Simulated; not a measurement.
## TaN: x(Sb) = 0.75, 8 atoms, Pm-3m

Consider TaN in the rock salt structure (space group Fm-3m, No. 225; a = 4.376 Å).

The other end (x = 1) is TaSb in the rock salt structure (space group Fm-3m, No. 225; a hypothetical phase, not in the database extracts checked): 21.74 Å³/atom, gap zero; this end may not be an ambient phase.

One thing is altered: a fraction x = 0.75 of the N sites is given to Sb, ordered in a cell of 8 atoms (symmetry Pm-3m). Only the cell length could relax: symmetry holds every atom on its ideal rock salt site, so the N–Ta and Sb–Ta distances are equal by construction, and atoms free to move off these sites might lower the energy.

Calculations: Kohn–Sham DFT with the PBEsol functional, run with PAW and 420 eV plane waves, without spin-orbit coupling. Γ-centred 9×9×9 mesh, Fermi–Dirac width 0.05 eV, for the changed cell.

```json
{
  "volume_per_atom": "19.59 Å³ (base 10.47 Å³)",
  "density": "11.68 g/cm³ (base 15.46 g/cm³)",
  "shortest_interatomic_distance": "2.696 Å (base 2.188 Å)",
  "band_gap": "zero (base zero)",
  "mixing_energy": "+0.78 eV/atom (to 0.01 eV only: unlike meshes or grids) (against an end that may be hypothetical)",
  "mean_first_shell_distances": "N–Ta 2.696 Å (end compound 2.188 Å), Sb–Ta 2.696 Å (end compound 2.791 Å)"
}
```

Each cell is one ordered arrangement of few atoms, which overstates ordering effects compared with a random alloy. No phonon test of stability was made. All final runs are without spin polarisation. TaSb has a high density of states at the Fermi level and may be magnetic at this level. This is not the structure that TaN has at room temperature and ambient pressure.
